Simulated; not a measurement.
**How far PBE and r2SCAN part for CsGeI3, Cs → La**

Consider CsGeI3 (space group R3m, No. 160; a = 8.5145 Å, c = 10.9702 Å (hexagonal axes)).

(Cell as relaxed with PBE.)

Levels (PAW): PBE (420 eV, without spin-orbit coupling); r2SCAN (500 eV, scalar-relativistic without spin-orbit coupling).

Each level relaxes its own structure.

```
base                      PBE    r2SCAN
-------------------  --------  --------
volume per atom      45.92 Å³  44.67 Å³
lattice parameter a   8.515 Å   8.447 Å
```

Now apply this change: La takes the place of Cs on all its sites; the structure is relaxed again.

```tsv
quantity	PBE	r2SCAN
c/a ratio	1.176	(withheld)
volume per atom	54.02 Å³	(withheld)
```

Q: Given the PBE results, estimate those of r2SCAN.

A: 
- c/a ratio, r2SCAN: 1.145
- volume per atom, r2SCAN: 51.72 Å³

PBE's c/a ratio lies 0.031 above r2SCAN's; PBE's volume per atom lies 2.30 Å³ above r2SCAN's (4.4 %). Neither level is exact; r2SCAN is the comparison here, not a measurement.

Whether these cells are dynamically stable was not tested. As relaxed here, LaGeI3 is a hypothetical phase, not in the database extracts checked. The base started in Cm and relaxed to R3m at this level. All final runs are without spin polarisation.
